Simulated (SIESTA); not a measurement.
# Worked example: self-consistent single point of ZrH2 (I4/mmm, 3 atoms in the cell) in SIESTA

Method of the run: GGA PBEsol, numerical atomic orbitals DZP, PseudoDojo PBEsol standard norm-conserving potentials (rewritten from UPF to PSML) run with SIESTA.

Input:

```
# files in the folder: H.psml Zr.psml (PseudoDojo PBEsol standard)
SystemName  ZrH2
SystemLabel siesta

NumberOfAtoms                3
NumberOfSpecies              2
%block ChemicalSpeciesLabel
  1 1 H
  2 40 Zr
%endblock ChemicalSpeciesLabel
LatticeConstant              1.0 Bohr
%block LatticeVectors
    -3.312689896    3.312689896    4.209364943
     3.312689896   -3.312689896    4.209364943
     3.312689896    3.312689896   -4.209364943
%endblock LatticeVectors
AtomicCoordinatesFormat      Bohr
%block AtomicCoordinatesAndAtomicSpecies
     0.000000000    3.312689896    2.104682471  1
     3.312689896    0.000000000    2.104682471  1
     0.000000000    0.000000000    0.000000000  2
%endblock AtomicCoordinatesAndAtomicSpecies

XC.functional                GGA
XC.authors                   PBEsol
PAO.BasisSize                DZP
PAO.EnergyShift              0.01 Ry
MeshCutoff                   400 Ry
%block kgrid.MonkhorstPack
    9   0   0  0.0
    0   9   0  0.0
    0   0   9  0.0
%endblock kgrid.MonkhorstPack
OccupationFunction           FD
ElectronicTemperature        1160.45 K

MaxSCFIterations             150
SCF.Mixer.Method             Broyden
SCF.Mixer.Weight             0.2
SCF.Mixer.History            8
SCF.DM.Tolerance             1.0E-05
Diag.ParallelOverK           true
WriteForces                  true
Charge.Mulliken              end
```

Output, abridged:

```
reinit: Reading from file input.fdf

reinit: System Name: ZrH2
reinit: System Label: siesta

coor:   Atomic-coordinates input format  =     Cartesian coordinates
coor:                                            (in Bohr units)

siesta: Atomic coordinates (Bohr) and species
siesta:      0.00000   3.31269   2.10468  1        1
siesta:      3.31269   0.00000   2.10468  1        2
siesta:      0.00000   0.00000   0.00000  2        3

siesta: System type = bulk

initatomlists: Number of atoms, orbitals, and projectors:      3    29    28

siesta: ******************** Simulation parameters ****************************
redata: Spin configuration                          = none
redata: Time-Reversal Symmetry                      = T
redata: Number of Atomic Species                    =        2
redata: Mesh Cutoff                                 =   400.0000 Ry
redata: Net charge of the system                    =     0.0000 |e|
redata: Min. number of SCF Iter                     =        0
redata: Max. number of SCF Iter                     =      150
redata: SCF convergence failure will abort job
redata: SCF mix quantity                            = Hamiltonian
redata: Mix DM or H after convergence               =   F
redata: Recompute H after scf cycle                 =   F
redata: Mix DM in first SCF step                    =   T
redata: No kicks to SCF
redata: DM Mixing Weight for Kicks                  =     0.5000
redata: Require Harris convergence for SCF          =   F
redata: Harris energy tolerance for SCF             =     0.000100 eV
redata: Require DM convergence for SCF              =   T
redata: DM tolerance for SCF                        =     0.000010
redata: Require EDM convergence for SCF             =   F
redata: EDM tolerance for SCF                       =     0.001000 eV
redata: Require H convergence for SCF               =   T
redata: Hamiltonian tolerance for SCF               =     0.001000 eV
redata: Require (free) Energy convergence for SCF   =   F
redata: (free) Energy tolerance for SCF             =     0.000100 eV
redata: Using DFT-D3 dispersion                     =   F
redata: Using Saved Data (generic)                  =   F
redata: Method of Calculation                       = Diagonalization
redata: Electronic Temperature                      =  1160.4500 K
redata: Number of TDED substeps                     =        3
redata: Dynamics option                             = Single-point calculation
redata: Save all siesta data in one NC              =   F
redata: ***********************************************************************

%block SCF.Mixers
  Broyden
%endblock SCF.Mixers

%block SCF.Mixer.Broyden
  # Mixing method
  method broyden

  # Mixing options
  weight 0.2000
  weight.linear 0.2000
  weight.prime 0.2000
  history 8
%endblock SCF.Mixer.Broyden

DM_history_depth set to one: no extrapolation allowed by default for geometry relaxation
Size of DM history Fstack: 1
Total number of electrons:    14.000000
Total ionic charge:    14.000000

* ProcessorY, Blocksize:    1  30

* Orbital distribution balance (max,min):    29    29

 Kpoints in:          405 . Kpoints trimmed:          365

siesta: k-grid: Number of k-points = 365
siesta: k-points from Monkhorst-Pack grid
siesta: k-cutoff (effective) =    14.998 Ang
siesta: k-point supercell and displacements
siesta: k-grid:     9     0     0      0.000
siesta: k-grid:     0     9     0      0.000
siesta: k-grid:     0     0     9      0.000

diag: Algorithm                                     = D&C
diag: Parallel over k                               =   F
diag: Use parallel 2D distribution                  =   F
diag: Parallel block-size                           = 30
diag: Parallel distribution                         =     1 x     1
diag: Used triangular part                          = Lower
diag: Absolute tolerance                            =  0.100E-15
diag: Orthogonalization factor                      =  0.100E-05
diag: Memory factor                                 =  1.0000

superc: Internal auxiliary supercell:     7 x     7 x     9  =     441
superc: Number of atoms, orbitals, and projectors:   1323  12789  12348

                        Single-point calculation

superc: Internal auxiliary supercell:     7 x     7 x     9  =     441
superc: Number of atoms, orbitals, and projectors:   1323  12789  12348

outcell: Unit cell vectors (Ang):
       -1.753000    1.753000    2.227500
        1.753000   -1.753000    2.227500
        1.753000    1.753000   -2.227500

outcell: Cell vector modules (Ang)   :    3.332833    3.332833    3.332833
outcell: Cell angles (23,13,12) (deg):    116.5317    116.5317     96.1203
outcell: Cell volume (Ang**3)        :     27.3805
new_DM -- step:     1
Initializing Density Matrix...

Attempting to read DM from file... Failed...
DM filled with atomic data:

InitMesh: MESH = 40 x 40 x 32 = 51200
InitMesh: Mesh cutoff (required, used) =   400.000   460.477 Ry

stepf: Fermi-Dirac step function

        iscf     Eharris(eV)        E_KS(eV)     FreeEng(eV)     dDmax    Ef(eV) dHmax(eV)
   scf:    1    -1400.434459    -1408.457729    -1408.481024  1.814395 -4.521273  4.609390
   scf:    2    -1409.437360    -1408.972353    -1408.996419  0.079087 -4.758722  2.937518
   scf:    3    -1409.537168    -1409.340673    -1409.366188  0.131232 -5.214605  0.091252
   scf:    4    -1409.341043    -1409.340888    -1409.366354  0.002991 -5.200898  0.053199
   scf:    5    -1409.341263    -1409.341091    -1409.366511  0.004334 -5.187752  0.006104
   scf:    6    -1409.341084    -1409.341088    -1409.366513  0.000265 -5.188220  0.001132
   [... 4 lines left out ...]
   scf:   11    -1409.341079    -1409.341080    -1409.366513  0.000025 -5.187945  0.000316
   scf:   12    -1409.341079    -1409.341079    -1409.366513  0.000020 -5.187922  0.000246
   scf:   13    -1409.341078    -1409.341079    -1409.366513  0.000016 -5.187903  0.000192
   scf:   14    -1409.341078    -1409.341079    -1409.366513  0.000012 -5.187888  0.000149
   scf:   15    -1409.341078    -1409.341078    -1409.366513  0.000010 -5.187877  0.000116

SCF Convergence by DM+H criterion
max |DM_out - DM_in|         :     0.0000096399
max |H_out - H_in|      (eV) :     0.0001158673
SCF cycle converged after 15 iterations

Using DM_out to compute the final energy and forces

siesta: E_KS(eV) =            -1409.3411

siesta: E_KS - E_eggbox =     -1409.3411

siesta: Atomic forces (eV/Ang):
     1    0.000077   -0.000077   -0.000000
     2   -0.000077    0.000077   -0.000000
     3    0.000000    0.000000    0.000000
   Tot   -0.000000   -0.000000   -0.000000
   Max    0.000077
   Res    0.000051    sqrt( Sum f_i^2 / 3N )
   Max    0.000077    constrained

Stress tensor Voigt[x,y,z,yz,xz,xy] (kbar):       45.41       45.41       45.98        0.05        0.05       -0.06
(Free)E + p*V (eV/cell)    -1410.1458
Target enthalpy (eV/cell)    -1409.3665

siesta: Program's energy decomposition (eV):
siesta: Ebs     =      -360.398917
siesta: Eions   =      2180.460770
siesta: Ena     =       485.633149
siesta: Ekin    =       423.314858
siesta: Enl     =       136.858836
siesta: Eso     =         0.000000
siesta: Edftu   =         0.000000
siesta: DEna    =        15.368402
siesta: DUscf   =         0.839556
siesta: DUext   =         0.000000
siesta: Ex      =      -267.008201
siesta: Ec      =       -23.886907
siesta: Exc     =      -290.895108
siesta: Eharris =     -1409.341078
siesta: Etot    =     -1409.341078
siesta: FreeEng =     -1409.366513

siesta: Stress tensor (static) (eV/Ang**3):
siesta:     0.028340   -0.000038    0.000030
siesta:    -0.000038    0.028340    0.000030
siesta:     0.000030    0.000030    0.028700

siesta: Cell volume =         27.380510 Ang**3

siesta: Pressure (static):
siesta:                Solid            Molecule  Units
siesta:          -0.00030997         -0.00030993  Ry/Bohr**3
siesta:          -0.02845985         -0.02845659  eV/Ang**3
siesta:         -45.59771437        -45.59248201  kBar

mulliken: Atomic and Orbital Populations:

Species: H
Atom  Qatom  Qorb
               1s      1s      2Ppy    2Ppz    2Ppx
   1  1.195   0.461   0.577   0.056   0.045   0.056
   2  1.195   0.461   0.577   0.056   0.045   0.056

Species: Zr
Atom  Qatom  Qorb
               4s      5s      5s      4py     4pz     4px     5py     5pz
               5px     4dxy    4dyz    4dz2    4dxz    4dx2-y2 4dxy    4dyz
               4dz2    4dxz    4dx2-y2
   3 11.611   1.884   0.203   0.200   1.913   1.912   1.913   0.327   0.350
              0.327   0.647   0.442   0.566   0.442   0.335   0.010   0.065

             -0.040   0.065   0.051

mulliken: Qtot =       14.000

Mulliken Atomic Populations:
Atom #   charge [q] valence [e]  Species
     1    -0.194511    1.194511  H
     2    -0.194511    1.194511  H
     3     0.389023   11.610977  Zr
 Total     0.000000
```

The run converged in 15 iterations.

The starting cell comes from a database of published, mostly measured structures (it also holds non-ambient and calculated ones), without a prior relaxation at this level. Values carry the incompleteness of an atom-centred basis. With a pressure of about -5 GPa the cell is away from its equilibrium volume at this level.

Cost on one core of a shared machine: roughly 30 s.
